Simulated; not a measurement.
Given:

```yaml
crystal:
  lattice:
    - [6.65844, 0.00000, 0.00000]
    - [3.32922, 5.76638, 0.00000]
    - [3.32922, -1.92213, 2.85156]
  atoms:
    - { symbol: V, position: [0.74490, 0.25000, 0.75000] }
    - { symbol: V, position: [0.25510, 0.75000, 0.25000] }
    - { symbol: V, position: [0.50000, 0.00510, 0.75000] }
    - { symbol: V, position: [0.50000, 0.99490, 0.25000] }
    - { symbol: V, position: [0.25510, 0.49490, 0.75000] }
    - { symbol: V, position: [0.74490, 0.50510, 0.25000] }
    - { symbol: Au, position: [0.00000, 0.50000, 0.50000] }
    - { symbol: Au, position: [0.00000, 0.00000, 0.00000] }
```

Spin-polarised, with starting moments of sign V+ V+ V+ V+ V+ V+ Au0 Au0.

Level of theory: DFT with PBEsol, PAW potentials and a 420 eV plane-wave cutoff, no spin-orbit coupling. k-mesh 10×10×10 (Γ-centred); smearing 0.05 eV (Fermi–Dirac).

### Question
What is the computed space group?

### Answer
R-3c (No. 167).

### Question
What is the computed pressure (mean of the normal stresses, compression positive)?

### Answer
3.4 GPa.

### Question
What is the computed band gap?

### Answer
Zero.

Other magnetic orders, which the real material may have, were not ruled out. The cells carry an imposed strain or load. Stability against distortions was not tested. Seeded moments were not kept for biaxial strain −2.09 %, plane normal [111], relaxed out of plane. The cell was made from V₃Au in the A15 (Cr3Si type) structure (space group Pm-3n, No. 223; weakly magnetic (sensitive to the mesh)) by this change: biaxial strain −2.09 %, plane normal [111], relaxed out of plane.
